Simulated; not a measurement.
**germanium: the defect V_Ge+P_Ge+Sb_Ge**

The numbers are results of PBE, PAW (plane waves to 420 eV), not measurements. Cell: 64 sites, 2×2×2 repeats of a cell of 8 atoms; final energies on a 2×2×2 shifted mesh. Sites at the start: the Ge site; Ge 2.49 Å away; Ge 2.49 Å away. A cell of this size leaves errors of a few tenths of an eV. PBE closes or nearly closes this host's gap, so even the neutral cell can hold carriers in host bands. Spin–orbit coupling is left out, which matters for these heavy elements. Each state is the lowest found from its start.

The name describes the start; the neighbours show where the atoms ended.

```
charge         moment (μB)  point group  largest move off a lattice site (Å)  neighbours of the last Sb atom of the defect at the end (Å)  above the lowest spin state (eV)
------  ------------------  -----------  -----------------------------------  -----------------------------------------------------------  --------------------------------
0       not spin-polarised           Cs                                 0.51                  Ge 2.69, Ge 2.73, Ge 2.73, Ge 3.40, Ge 3.40                              0.00
0                      0.0           Cs                                 0.51                  Ge 2.69, Ge 2.73, Ge 2.73, Ge 3.40, Ge 3.40                              0.00
```

Point groups are those of the whole cell at tolerances of 0.03 and 0.1 Å ("near" where only the looser one holds); none is given for unsettled states.

Starting moments that weren't kept: charge 0 began with 2 μB and ended with 0.0.

All states together cost about 4 core-hours (a rough figure).
